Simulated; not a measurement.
This concerns the energy of the reaction as written. Reaction: cell B + 3 MgO (rock salt) → cell A. Negative: the products are lower in energy.

Cell A: a periodic stack of composition Mg7Fe10O7, 5.36 g/cm³, strained in plane, with a, b and their angle held at those of MgO (rock salt, Fm-3m); spin state with PBE: parallel moments, net moment 25.0 μB a cell, k-point mesh 16×16×2.
```yaml
crystal:
  lattice:
    - [3.00773, 0.00000, 0.00000]
    - [0.00000, 3.00773, 0.00000]
    - [1.50388, 1.50388, 28.79155]
  atoms:
    - { symbol: Fe, position: [0.99701, 0.99701, 0.00598] }
    - { symbol: Fe, position: [0.47591, 0.47591, 0.04818] }
    - { symbol: Fe, position: [0.95182, 0.95182, 0.09635] }
    - { symbol: Fe, position: [0.42859, 0.42859, 0.14281] }
    - { symbol: Fe, position: [0.90525, 0.90525, 0.18950] }
    - { symbol: Fe, position: [0.38188, 0.38188, 0.23624] }
    - { symbol: Fe, position: [0.85853, 0.85853, 0.28293] }
    - { symbol: Fe, position: [0.33530, 0.33530, 0.32939] }
    - { symbol: Fe, position: [0.81122, 0.81122, 0.37757] }
    - { symbol: Fe, position: [0.29012, 0.29012, 0.41977] }
    - { symbol: O, position: [0.25391, 0.25391, 0.49219] }
    - { symbol: Mg, position: [0.75522, 0.75522, 0.48955] }
    - { symbol: O, position: [0.71756, 0.71756, 0.56489] }
    - { symbol: Mg, position: [0.21734, 0.21734, 0.56532] }
    - { symbol: O, position: [0.18049, 0.18049, 0.63902] }
    - { symbol: Mg, position: [0.68052, 0.68052, 0.63895] }
    - { symbol: O, position: [0.64356, 0.64356, 0.71287] }
    - { symbol: Mg, position: [0.14356, 0.14356, 0.71287] }
    - { symbol: O, position: [0.10664, 0.10664, 0.78672] }
    - { symbol: Mg, position: [0.60660, 0.60660, 0.78679] }
    - { symbol: O, position: [0.56957, 0.56957, 0.86086] }
    - { symbol: Mg, position: [0.06979, 0.06979, 0.86043] }
    - { symbol: O, position: [0.03322, 0.03322, 0.93356] }
    - { symbol: Mg, position: [0.53190, 0.53190, 0.93619] }
```

Cell B: a periodic stack of composition Mg4Fe10O4, 6.24 g/cm³, strained in plane, with a, b and their angle held at those of Fe (bcc, Im-3m); spin state with PBE: parallel moments, net moment 23.4 μB a cell, k-point mesh 16×16×2.
```
CELL_PARAMETERS angstrom
      2.83184     0.00000     0.00000
      0.00000     2.83184     0.00000
      0.00000     0.00000    23.89969
ATOMIC_POSITIONS crystal
  Fe 0.00000 0.00000 0.00407
  Fe 0.50000 0.50000 0.06253
  Fe 0.00000 0.00000 0.12268
  Fe 0.50000 0.50000 0.18247
  Fe 0.00000 0.00000 0.24123
  Fe 0.50000 0.50000 0.30084
  Fe 0.00000 0.00000 0.35961
  Fe 0.50000 0.50000 0.41940
  Fe 0.00000 0.00000 0.47955
  Fe 0.50000 0.50000 0.53800
  O  0.50000 0.50000 0.63179
  Mg 0.00000 0.00000 0.62941
  O  0.00000 0.00000 0.72427
  Mg 0.50000 0.50000 0.72456
  O  0.50000 0.50000 0.81781
  Mg 0.00000 0.00000 0.81752
  O  0.00000 0.00000 0.91029
  Mg 0.50000 0.50000 0.91266
```

Reference: MgO (rock salt, Fm-3m), 2 atoms in the cell, the relaxed perfect crystal repeated, atoms not moved again, k-point mesh 16×16×22 on the run's own vectors.

Plane-wave PAW calculations with the program, its default PAW set, cutoff 420 eV. The structures are at rest with PBE, within the held lattices. Neutral cells; Fermi-Dirac smearing of at most 0.10 eV in the solids, energies taken to zero width. Larger cells are relaxed from a start prepared with the learned potential CHGNet till forces fall under 0.03 eV/Å, which some starts already meet. A dispersion term (D3(BJ), or D4 for r2SCAN) was computed beside these levels and is taken off wherever the name lacks it. Space groups of crystals are read within 0.01 Å. No zero-point or thermal terms. Cells are local rest points, mostly with their start's symmetry. No Hubbard U is applied. No search over spin orders was made beyond those shown. Values are for these cell sizes. The cells' k-point meshes differ in density, so the last digit is unsettled. Cell A has symmetry I4/mmm within 0.02 Å and got no random move, so less symmetric positions, which may lie lower, weren't tried. Cell B has symmetry P4/nmm within 0.02 Å and got no random move, so less symmetric positions, which may lie lower, weren't tried.

### Question
Give the value at the level PBE.

### Answer
-0.22 eV, for cell B + 3 MgO (rock salt) → cell A.
